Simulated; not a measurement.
Consider a (110) superlattice of 4 layers of GaAs and 2 of ZnSe (both in the zinc blende type), in-plane lattice that of GaAs; the cell holds Ga4As4Zn2Se2; the substrate's cell, relaxed on its own mesh, departs from cubic by 0.1 %.

The numbers are results of PBE (plane waves to 420 eV, PAW), not measurements. Scalar-relativistic, without spin–orbit coupling; PBE gaps are too small against experiment. Its k-point mesh 8×6×3, Fermi–Dirac width 0.01 eV.

Q: Predict its period and gap.

A: period: 12.20 Å
in-plane lattice vector: 4.064 Å
PBE gap of the superlattice over the mesh and listed points off it: 0.37 eV
